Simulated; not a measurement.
Subject: the energy of the reaction as written. Reaction: 3/8 cell B + 5/8 cell C → cell A. The sign is products less reactants.

Cell A: a slab of Ir (fcc, Fm-3m) cut along (111), 21 atoms, hexagonal cell of 5.48 Å (26.0 Å²), symmetry P3m1 within 0.02 Å, 10.5 Å thick under 16 Å of vacuum, in-plane vectors held at the crystal's; planes from bottom to top: Ir4 × 5 | F, its two faces unlike (dipole correction applied); added, foreign or displaced atoms, above the top plane: F bound to 3 Ir at 2.34 Å; spin state with PBE: run without spin, k-point mesh 10×10×1.
```xyz
21
Lattice="5.4755 0.0000 0.0000 2.7377 4.7419 0.0000 0.0000 0.0000 26.2426" Properties=species:S:1:pos:R:3 pbc="T T T"
Ir     5.4755     1.5806     8.0371
Ir     2.7377     1.5811     8.0317
Ir     6.8447     3.9514     8.0317
Ir     4.1062     3.9514     8.0317
Ir     0.0000     0.0013    10.2252
Ir     2.7377     0.0000    10.2135
Ir     1.3677     2.3703    10.2252
Ir     4.1078     2.3703    10.2252
Ir     1.3685     0.7905    12.4541
Ir     4.1070     0.7905    12.4541
Ir     2.7377     3.1613    12.4491
Ir     5.4755     3.1609    12.4541
Ir     5.4755     1.5806    14.7879
Ir     2.7377     1.5813    14.6606
Ir     6.8449     3.9513    14.6606
Ir     4.1060     3.9513    14.6606
Ir     0.0000     0.0149    16.8764
Ir     2.7377     0.0000    16.8436
Ir     1.3560     2.3635    16.8764
Ir     4.1195     2.3635    16.8764
F      2.7377     3.1613    18.5816
```

Cell B: a slab of Ir (fcc, Fm-3m) cut along (111), 46 atoms, hexagonal cell of 8.21 Å (58.4 Å²), symmetry P3m1 within 0.02 Å, 10.5 Å thick under 16 Å of vacuum, in-plane vectors held at the crystal's; planes from bottom to top: Ir9 × 5 | F, its two faces unlike (dipole correction applied); added, foreign or displaced atoms, above the top plane: F bound to 3 Ir at 2.35 Å; spin state with PBE: run without spin, k-point mesh 5×5×1.
```xyz
46
Lattice="8.2132 0.0000 0.0000 4.1066 7.1129 0.0000 0.0000 0.0000 26.2426" Properties=species:S:1:pos:R:3 pbc="T T T"
Ir     8.2147     1.5798     8.0438
Ir     2.7363     1.5798     8.0438
Ir     5.4755     1.5796     8.0463
Ir     9.5821     3.9522     8.0500
Ir     4.1057     3.9521     8.0463
Ir     6.8452     3.9521     8.0463
Ir    10.9504     6.3222     8.0500
Ir     5.4755     6.3242     8.0438
Ir     8.2138     6.3222     8.0500
Ir    -0.0012    -0.0007    10.2334
Ir     2.7390    -0.0007    10.2334
Ir     5.4755     0.0023    10.2399
Ir     1.3689     2.3724    10.2334
Ir     4.1065     2.3709    10.2306
Ir     6.8445     2.3709    10.2306
Ir     2.7397     4.7408    10.2399
Ir     5.4755     4.7420    10.2306
Ir     8.2112     4.7408    10.2399
Ir     1.3689     0.7903    12.4615
Ir     4.1004     0.7898    12.4653
Ir     6.8506     0.7898    12.4653
Ir     2.7342     3.1562    12.4653
Ir     5.4755     3.1613    12.4568
Ir     8.2168     3.1562    12.4653
Ir     4.1093     5.5379    12.4653
Ir     6.8417     5.5379    12.4653
Ir     9.5821     5.5322    12.4615
Ir     8.1957     1.5908    14.7207
Ir     2.7553     1.5908    14.7207
Ir     5.4755     1.5848    14.6812
Ir     9.5821     3.9550    14.6855
Ir     4.1102     3.9495    14.6812
Ir     6.8408     3.9495    14.6812
Ir    10.9480     6.3208    14.6855
Ir     5.4755     6.3023    14.7207
Ir     8.2162     6.3208    14.6855
Ir    -0.0046    -0.0026    16.8802
Ir     2.7423    -0.0026    16.8802
Ir     5.4755    -0.0177    16.8726
Ir     1.3689     2.3762    16.8802
Ir     4.0662     2.3476    16.8779
Ir     6.8848     2.3476    16.8779
Ir     2.7224     4.7508    16.8726
Ir     5.4755     4.7886    16.8779
Ir     8.2285     4.7508    16.8726
F      5.4755     3.1613    18.5667
```

Cell C: a slab of Ir (fcc, Fm-3m) cut along (111), 6 atoms, hexagonal cell of 2.74 Å (6.5 Å²), symmetry P3m1 within 0.02 Å, 10.5 Å thick under 16 Å of vacuum, in-plane vectors held at the crystal's; planes from bottom to top: Ir × 5 | F, its two faces unlike (dipole correction applied); added, foreign or displaced atoms, above the top plane: F bound to 3 Ir at 2.31 Å; spin state with PBE: run without spin, k-point mesh 19×19×1.
```
Ir5F
1.0
    2.73774     0.00000     0.00000
    1.36887     2.37095     0.00000
    0.00000     0.00000    26.24262
Ir F
5 1
Direct
  0.66667   0.66667   0.30518
  0.00000   0.00000   0.38860
  0.33333   0.33333   0.47348
  0.66667   0.66667   0.55971
  0.00000   0.00000   0.64005
  0.33333   0.33333   0.70418
```

Plane-wave PAW calculations with the program, its default PAW set, cutoff 420 eV, 500 eV for r2SCAN. The structures are at rest with PBE, within the held lattices; other levels are single points on them. Neutral cells; Fermi-Dirac smearing of at most 0.10 eV in the solids, energies taken to zero width. The lattices are those relaxed with PBE, so at other levels the solids can be strained, which adds to the spread. Larger cells are relaxed from a start prepared with the learned potential CHGNet, on a coarser mesh till forces fall under 0.03 eV/Å, which some starts already meet. A dispersion term (D3(BJ), or D4 for r2SCAN) was computed beside these levels and is taken off wherever the name lacks it. The PAW files were made for PBE and serve at the other functionals too. Space groups of crystals are read within 0.01 Å. Nuclei at rest; no vibrational terms. No structure search was made; lower ones may exist. Spin-orbit coupling is left out. The d electrons get no Hubbard U. Values are for these cell sizes. The cells' k-point meshes differ in density, so the last digit is unsettled. Cell A has symmetry P3m1 within 0.02 Å and got no random move, so less symmetric positions, which may lie lower, weren't tried. Cell B has symmetry P3m1 within 0.02 Å and got no random move, so less symmetric positions, which may lie lower, weren't tried. Cell C has symmetry P3m1 within 0.02 Å and got no random move, so less symmetric positions, which may lie lower, weren't tried.

Question: Estimate the value that r2SCAN returns for this input.

Answer: -0.26 eV, for 3/8 cell B + 5/8 cell C → cell A.

Question: List the value at the remaining levels and say how far they part.

Answer: 
| Functional | value (eV) | less r2SCAN |
|---|---|---|
| PBE | -0.24 | 0.02 |

The levels shown span only 0.02 eV, too little to tell them apart.
